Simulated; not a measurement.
How far PBE and r2SCAN part for SnTe, Sn → In

The reference is SnTe in the rock salt structure (space group Fm-3m, No. 225; a = 6.409 Å).

(Cell as relaxed with PBE.)

Levels (PAW): PBE (420 eV, no spin-orbit coupling); r2SCAN (500 eV, spin-orbit coupling left out).

Each level relaxes its own structure.

| base | PBE | r2SCAN |
|---|---|---|
| volume per atom | 32.91 Å³ | 32.30 Å³ |
| lattice parameter a | 12.112 bohr | 12.037 bohr |
| band gap | 0.05 eV | 0.13 eV |

Modification: every Sn is replaced by In, then cell and atoms are relaxed.

```csv
quantity,PBE,r2SCAN
shortest interatomic distance,5.943 bohr,(withheld)
band gap,zero,(withheld)
```

Q: What does r2SCAN give?

A: 
- shortest interatomic distance, r2SCAN: 5.888 bohr
- band gap, r2SCAN: zero

PBE's shortest interatomic distance lies 0.055 bohr above r2SCAN's (0.9 %); the two agree on the band gap. Neither level is exact; r2SCAN is the comparison here, not a measurement.

With Te present, leaving out spin-orbit coupling can change the band edges. Stability against distortions was not tested. All final runs are without spin polarisation. An odd electron count without spin: InTe. The zero or small gap of SnTe can change with the level of theory.
